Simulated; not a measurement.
**Worked example: self-consistent single point of a (100) slab of KZnF3 (cut from a parent of space group no. 221; 10 atoms in the cell) in the unnamed code**

Method: PBE (plane waves, PAW; the unnamed code).

The input file:

Unnamed-code input:
```yaml
crystal:
  lattice:
    - [4.062150, 0.000000, 0.000000]
    - [0.000000, 4.062150, 0.000000]
    - [0.000000, 0.000000, 20.093293]
  atoms:
    - { symbol: K, position_ang: [0.000000, 0.000000, 9.031091] }
    - { symbol: Zn, position_ang: [2.031075, 2.031075, 7.000001] }
    - { symbol: F, position_ang: [0.000000, 2.031075, 7.000001] }
    - { symbol: F, position_ang: [2.031075, 2.031075, 9.031091] }
    - { symbol: F, position_ang: [2.031075, 0.000000, 7.000001] }
    - { symbol: K, position_ang: [0.000000, 0.000000, 13.093292] }
    - { symbol: Zn, position_ang: [2.031075, 2.031075, 11.062202] }
    - { symbol: F, position_ang: [0.000000, 2.031075, 11.062202] }
    - { symbol: F, position_ang: [2.031075, 2.031075, 13.093292] }
    - { symbol: F, position_ang: [2.031075, 0.000000, 11.062202] }
basis:
  ecutwfc: 420.0
kpoints:
  mp_grid: { grid: [6, 6, 1] }
hamiltonian:
  xc: pbe
  pseudopotentials: { kind: paw }
scf:
  occupations: { method: fermi_dirac, width: 0.01 }
output:
  forces: true
  eigenvalues: true
  stress: true
```

Log, with long lists cut:

```
WARN dft: RAYON_NUM_THREADS=1 ignored (pool sized by the plan → 1); use --threads N
Pseudopotentials: kind: paw
Pseudopotential: K, paw, valence charge 9
Pseudopotential: Zn, paw, valence charge 12
Pseudopotential: F, paw, valence charge 7
Crystal: 10 atoms, lattice volume = 331.561 Å³
Basis set: ecut = 420 eV, 6523 PW (Γ), exchange–correlation on 60×60×270 points (8 copies of the dense FFT grid, shifted against one another)
Bands: 52, of which v1, the nominal top of the filled ones, is band 42 counted from 1 (41 counted from 0)
Symmetry: 8 space group operations
Space group: P4mm (ITA 99), of the structure as read, at distance tolerance 6.9e-5 Å
k-points: 10 of 36
Initial density: superposition of atomic densities (neutral atoms: chi_scale 0, normalization atom), corrected by the library's trained network
Initial wavefunctions: pseudopotential atomic-orbital guess
Eigensolver: davidson
Functional: x = pbe(κ = 0.804, μ = 0.2195149727645171), c = pbe(β = 0.06672455060314922)
SCF iter   1: F=—  HF=-14571.778315 eV  |F-HF|=—  |Δ(HF+E_count)|=         —  Δρ=9.62e-4  dr2=7.30e-3  ethr=1.77e-3  ⟨swp⟩=8.0  Hψ=2276  notcnv=0  defer=6
all-band conjugate gradients solve this SCF's bands
preconditioner: auto → Resta (q_TF=auto, 2.170 Å⁻¹)
SCF iter   2: F=—  HF=-14571.778407 eV  |F-HF|=—  |Δ(HF+E_count)|=   9.17e-5  Δρ=3.77e-4  dr2=1.52e-3  ethr=8.69e-6  ⟨swp⟩=3.6  Hψ=1125  notcnv=0  defer=42
SCF iter   3: F=—  HF=-14571.778423 eV  |F-HF|=—  |Δ(HF+E_count)|=   1.59e-5  Δρ=2.64e-4  dr2=1.87e-4  ethr=1.81e-6  ⟨swp⟩=3.7  Hψ=911  notcnv=0  defer=42
SCF iter   4: F=—  HF=-14571.778400 eV  |F-HF|=—  |Δ(HF+E_count)|=   2.23e-5  Δρ=1.01e-4  dr2=2.67e-5  ethr=2.23e-7  ⟨swp⟩=3.2  Hψ=948  notcnv=0  defer=42
SCF iter   5: F=—  HF=-14571.778953 eV  |F-HF|=—  |Δ(HF+E_count)|=   5.53e-4  Δρ=3.27e-5  dr2=2.91e-6  ethr=3.18e-8  ⟨swp⟩=3.2  Hψ=963  notcnv=0  defer=42
SCF iter   6: F=—  HF=-14571.778953 eV  |F-HF|=—  |Δ(HF+E_count)|=   4.60e-7  Δρ=1.64e-5  dr2=4.70e-7  ethr=3.46e-9  ⟨swp⟩=2.0  Hψ=869  notcnv=0  defer=42
SCF iter   7: F=-14571.778953 eV  HF=-14571.778953 eV  |F-HF|=1.48e-8  |Δ(HF+E_count)|=   1.54e-7  Δρ=2.92e-6  dr2=1.99e-8  ethr=1.19e-10  ⟨swp⟩=14.9  Hψ=2527  notcnv=0
SCF 1 converged in 7 iterations: F = -14571.778953 eV  dr2 = 1.99e-8
SCF converged after 7 iterations
Free energy (F): -14571.778953 eV
Harris-Foulkes:  -14571.778953 eV  (|F-HF|=1.48e-8)
Internal energy: -14571.778953 eV  (E = F + TS)
E sigma→0 (E₀):  -14571.778953 eV
Fermi energy:    -0.099941 eV
--- Per-component energies (eV) ---
  E_band       = -793.936892
  E_kinetic    = 2008.631065
  E_local      = -55913.582305  (includes V_loc(G=0)·N_el)
  E_nonlocal   = 1713.862586
  E_hartree    = 26859.448266
  E_xc         = -1020.669154
  E_vxc        = -1043.862560  (∫ρ·V_xc dr)
  E_paw        = -6440.210288  (= ΣΔE_a)
  E_vpaw       = -1277.902109  (= ΣTr[D̂ρ^β])
  E_aug_tail   = 0.011755  (compensation charges beyond the density's cutoff)
  E_ewald      = 18220.729122
  E_smearing   = -0.000000  (= −TS)
  E_closure    = -0.000000  (closes the sum)
  Σ components = -14571.778953   (vs F -14571.778953, Δ=0.00e0)
--- Forces (eV/Å), atoms counted from 1 ---
  atom   1  K     -0.00000000     0.00000000    -0.06825674
  atom   2  Zn     0.00000000     0.00000000     0.41191737
  atom   3  F     -0.00000000    -0.00000000    -0.30893625
  atom   4  F     -0.00000000     0.00000000    -0.15695839
  atom   5  F     -0.00000000     0.00000000    -0.30893625
  atom   6  K     -0.00000000     0.00000000    -0.23893404
  atom   7  Zn     0.00000000     0.00000000     0.39378074
  atom   8  F     -0.00000000    -0.00000000    -0.02072463
  atom   9  F      0.00000000    -0.00000000     0.31769374
  atom  10  F     -0.00000000     0.00000000    -0.02072463
  max |Σ_I F_I| component: 7.91e-5 eV/Å
--- Stress (GPa, compression-positive) ---
       -0.048296       0.000000       0.000000
        0.000000      -0.048296       0.000000
        0.000000       0.000000       0.696772
  P = ⅓ Tr σ = 0.2001 GPa (2.001 kbar)
  The stress holds the Pulay correction. Without it, at fixed plane waves, as pw.x and ABINIT print it: P = -0.0440 GPa
--- Band table (eV; the first three rows and the last of 10) ---
  k-point 0: bands = ["-29.3704", "-28.6593", "-23.1158", "-22.9958", "-22.6654", "-22.5770", "-22.5069", "-21.7613", "-12.9244", "-12.7774", "-12.7774", "-12.1399", "-12.1399", "-12.1395", "-6.8773", "-5.9699", "-5.9699", "-5.7340", "-5.6637", [...]
  k-point 1: bands = ["-29.3671", "-28.6547", "-23.0847", "-22.9580", "-22.6673", "-22.5968", "-22.5288", "-21.7666", "-12.9242", "-12.7922", "-12.7697", "-12.1539", "-12.1420", "-12.1296", "-6.8849", "-6.4957", "-6.1319", "-6.0246", "-5.9752", [...]
  k-point 2: bands = ["-29.3603", "-28.6456", "-23.0122", "-22.8620", "-22.6820", "-22.6413", "-22.5875", "-21.7769", "-12.9232", "-12.8219", "-12.7542", "-12.1811", "-12.1473", "-12.1087", "-7.2287", "-6.9620", "-6.6948", "-6.2306", "-5.9919", [...]
  k-point 9: bands = ["-29.3466", "-28.6282", "-22.8104", "-22.7243", "-22.7243", "-22.6653", "-22.6653", "-21.7822", "-12.9294", "-12.9058", "-12.9058", "-12.2725", "-12.2725", "-12.1720", "-7.7512", "-7.4711", "-7.3364", "-6.7762", "-6.7624", [...]
```

The run converged in 7 iterations.

The starting cell has typed, rounded lattice constants, without a prior relaxation at this level. The slab is cut from that crystal, and its faces are unrelaxed. Its lattice was rescaled by up to half a per cent. Spin polarisation is off, though cut faces can carry moments; a gap of a slab can lie between surface states. The two faces of this cut differ, and no dipole correction was used.
